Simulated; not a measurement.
Start from CuI in the zinc blende structure (space group F-43m, No. 216).

```
CuI
1.0
    0.00000     3.03967     3.03967
    3.03967     0.00000     3.03967
    3.03967     3.03967     0.00000
I Cu
1 1
Direct
  0.75000   0.75000   0.75000
  0.00000   0.00000   0.00000
```

Cartesian axes are those of the cell as printed.

All numbers come from PBE (plane waves to 420 eV, PAW, spin-orbit coupling left out).

Before the change:

The band gap comes out as 1.10 eV and the gap character is direct at Γ.

Perturbation: strain tensor (xx, yy, zz, yz, xz, xy) = (−0.42, −1.94, −0.75, +0.57, −1.03, +1.57) %; the atoms relax in the strained cell.

**Question.** Predict the new band gap.

**Answer.** The band gap grows by 0.05 eV, from 1.10 eV to 1.15 eV.

**Question.** Predict the new gap character.

**Answer.** The gap character is still direct at Γ.

**Question.** Estimate the effect on the stress.

**Answer.** The stress (xx, yy, zz, yz, xz, xy; compression positive) comes out as (1.21, 1.47, 1.27, -0.25, 0.45, -0.69) GPa.

With I present, leaving out spin-orbit coupling can change the band edges. Stability against distortions was not tested. All final runs are without spin polarisation. k-point labels follow each cell's own Brillouin zone.

The program is a quantum-chemistry and plane-wave code.
